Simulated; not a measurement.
Take TlBr in the CsCl type structure (space group Pm-3m, No. 221; a = 3.8395 Å) as the base. Axes: x, y, z lie along the cube axes.

Computed with DFT with LDA, PAW potentials and a 420 eV plane-wave cutoff, scalar-relativistic without spin-orbit coupling.

Strains are applied to the cell and any free atomic positions relax; under biaxial strain the out-of-plane vector relaxes too.

One change was made to it. Results:

```csv
quantity,base,after
smallest direct gap,1.37 eV,1.36 eV
energy relative to the base (free energy F),0 meV/atom,+0.9 meV/atom
electron mass,"0.12 mₑ along k, 0.19 mₑ across (at X)","0.11 mₑ along k, 0.19 mₑ across (at X)"
band gap,1.37 eV,1.29 eV
```

Question: Which change produced these results?
A. biaxial strain +2.50 %, plane normal [001], relaxed out of plane
B. biaxial strain +3.00 %, plane normal [001], relaxed out of plane
C. biaxial strain +1.00 %, plane normal [001], relaxed out of plane

Answer: C, biaxial strain +1.00 %, plane normal [001], relaxed out of plane. For comparison, the band gap in the other runs: biaxial strain +2.50 %, plane normal [001], relaxed out of plane gives 1.21 eV; biaxial strain +3.00 %, plane normal [001], relaxed out of plane gives 1.19 eV.

With Tl present, leaving out spin-orbit coupling can change the band edges. Effective masses come from finite differences of ±0.01 Å⁻¹. Along k means along the line from Γ to the band edge. Whether these cells are dynamically stable was not tested.
